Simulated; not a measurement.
A structure of WSe2 on GaSe (WSe2 trigonal-prismatic (1H); layers strained to one cell) off equilibrium:

```xyz
55
Lattice="9.9769 0.0000 0.0000 -4.9885 8.6402 0.0000 0.0000 0.0000 29.3600" Properties=species:S:1:pos:R:3 pbc="T T T"
Se     2.1379     0.4114     9.0000
Se     1.4253     4.1144     9.0000
Se     0.7126     7.8174     9.0000
Se     4.9885     2.8801     9.0000
Se     4.2758     6.5831     9.0000
Se     8.5516     1.6458     9.0000
Se    -2.1379     5.3487     9.0000
Ga     0.7126     2.0572    10.1700
Ga     0.0000     5.7602    10.1700
Ga     4.2758     0.8229    10.1700
Ga     3.5632     4.5258    10.1700
Ga     2.8505     8.2288    10.1700
Ga     7.1264     3.2915    10.1700
Ga    -3.5632     6.9945    10.1700
Ga     0.7126     2.0572    12.6300
Ga     0.0000     5.7602    12.6300
Ga     4.2758     0.8229    12.6300
Ga     3.5632     4.5258    12.6300
Ga     2.8505     8.2288    12.6300
Ga     7.1264     3.2915    12.6300
Ga    -3.5632     6.9945    12.6300
Se     2.1379     0.4114    13.8000
Se     1.4253     4.1144    13.8000
Se     0.7126     7.8174    13.8000
Se     4.9885     2.8801    13.8000
Se     4.2758     6.5831    13.8000
Se     8.5516     1.6458    13.8000
Se    -2.1379     5.3487    13.8000
Se     0.0000     0.0000    17.0000
Se    -1.6628     2.8801    17.0000
Se    -3.3256     5.7602    17.0000
Se     3.3256     0.0000    17.0000
Se     1.6628     2.8801    17.0000
Se     0.0000     5.7602    17.0000
Se     6.6513     0.0000    17.0000
Se     4.9885     2.8801    17.0000
Se     3.3256     5.7602    17.0000
W     -3.3256     7.6802    18.6800
W      0.0000     1.9201    18.6800
W     -1.6628     4.8001    18.6800
W      0.0000     7.6802    18.6800
W      3.3256     1.9201    18.6800
W      1.6628     4.8001    18.6800
W      3.3256     7.6802    18.6800
W      6.6513     1.9201    18.6800
W      4.9885     4.8001    18.6800
Se     0.0000     0.0000    20.3600
Se    -1.6628     2.8801    20.3600
Se    -3.3256     5.7602    20.3600
Se     3.3256     0.0000    20.3600
Se     1.6628     2.8801    20.3600
Se     0.0000     5.7602    20.3600
Se     6.6513     0.0000    20.3600
Se     4.9885     2.8801    20.3600
Se     3.3256     5.7602    20.3600
```

Calculation: PBE+D3(BJ) (plane waves to 420 eV, PAW). Spin–orbit coupling is left out. Its k-point mesh 3×3×1, Fermi–Dirac width 0.01 eV. A dipole correction is on.

Task: What forces act on the atoms (eV/Å, in the order given)?

Result: 
```
atom      Fx      Fy      Fz
----  ------  ------  ------
Se1   -0.007   0.002  -0.075
Se2    0.005  -0.005  -0.084
Se3    0.002   0.007  -0.084
Se4    0.000   0.000  -0.069
Se5    0.005   0.005  -0.075
Se6    0.001  -0.007  -0.075
Se7   -0.007  -0.001  -0.084
Ga8   -0.001   0.011   0.167
Ga9    0.000   0.000   0.190
Ga10  -0.003  -0.007   0.170
Ga11  -0.004   0.006   0.170
Ga12  -0.009  -0.007   0.167
Ga13   0.007   0.001   0.170
Ga14   0.010  -0.004   0.167
Ga15   0.006  -0.014  -0.174
Ga16   0.000   0.000  -0.208
Ga17   0.000  -0.009  -0.193
Ga18  -0.008   0.004  -0.193
Ga19   0.009   0.013  -0.174
Ga20   0.008   0.005  -0.193
Ga21  -0.016   0.002  -0.174
Se22  -0.070   0.040   0.011
Se23  -0.015   0.092   0.010
Se24  -0.072  -0.059   0.010
Se25   0.000   0.000  -0.274
Se26   0.070   0.040   0.011
Se27   0.000  -0.080   0.011
Se28   0.087  -0.033   0.010
Se29   0.000   0.000   0.152
Se30  -0.015   0.112   0.273
Se31  -0.066   0.027   0.274
Se32   0.104  -0.043   0.273
Se33   0.010  -0.070   0.274
Se34   0.000   0.000   0.131
Se35   0.056   0.044   0.274
Se36   0.000   0.000   0.610
Se37  -0.090  -0.069   0.273
W38    0.000   0.007  -0.035
W39   -0.006  -0.004  -0.035
W40   -0.019   0.016  -0.011
W41    0.024   0.009  -0.011
W42    0.015  -0.011   0.011
W43   -0.004  -0.025  -0.011
W44    0.006  -0.003  -0.035
W45    0.002   0.019   0.011
W46   -0.017  -0.008   0.011
Se47   0.000   0.000  -0.177
Se48  -0.004  -0.001  -0.175
Se49  -0.003   0.001  -0.174
Se50   0.001   0.004  -0.175
Se51   0.000  -0.003  -0.174
Se52   0.000   0.000  -0.179
Se53   0.003   0.002  -0.174
Se54   0.000   0.000  -0.164
Se55   0.003  -0.003  -0.175
```
